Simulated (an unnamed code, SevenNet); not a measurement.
For PbF4 (I4/mmm, No. 139), the machine-learned potential SevenNet-l3i5 (trained on PBE and PBE+U data) gives:

equilibrium lattice constant a: 4.374 Å
lattice parameter c: 8.714 Å

Q: What does r²SCAN (unnamed code, plane waves, PAW) give for the same quantities?

A: 
- lattice constant a: 4.295 Å (falls by 1.8 %)
- lattice parameter c: 7.961 Å (falls by 8.6 %)

Changes are worked out from the printed values.

Unless a cell is named, each level is at its own relaxed cell (SevenNet-l3i5 16.67, r²SCAN 14.68 Å³/atom).

Levels without +SOC leave out spin–orbit coupling, which shifts energies and cells of such heavy elements.

The unnamed code's density-functional and Hartree–Fock values are scalar-relativistic unless marked +SOC, with PAW data made under PBE.
